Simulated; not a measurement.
Start from Sb in the A7 type structure (space group R-3m, No. 166; layered).

Sb is taken in the trigonal space group R-3m, hexagonal axes (No. 166), Pearson symbol hR2. Cell: a = 4.3286 Å, b = 4.3286 Å, c = 11.3496 Å, α = 90.00°, β = 90.00°, γ = 120.00°. Sb on 6c sees 3 Sb at 2.920 Å and 3 Sb at 3.378 Å (octahedral). (Neighbours: up to the widest gap in distance over summed covalent radii, below 1.35, at either atom.)
(The calculation used a cell of 2 atoms; values per cell refer to that cell.)

Method: DFT with r2SCAN+rVV10, PAW potentials and a 500 eV plane-wave cutoff, spin-orbit coupling left out, earlier PAW set.

Before the change:

```
Quantity               Value
-------------------  -------
c/a ratio              2.622
Lattice parameter a  4.329 Å
```

The change: full substitution Sb → B, then cell and atoms are relaxed.

Q: What happens to the c/a ratio?

A: The c/a ratio shrinks by 0.546 to 2.076.

Q: What happens to the lattice parameter a?

A: The lattice parameter a shrinks by 1.3401 Å (4.329 Å → 2.988 Å).

Spin-orbit coupling, missing from the scalar runs, can matter with Sb. No phonon test of stability was made. The B crystal is hypothetical: real boron is built of B12 icosahedra. On relaxing it kept R-3m but left the A7 bonding pattern, each B ending with three neighbours at 1.735 Å and one at 1.888 Å.
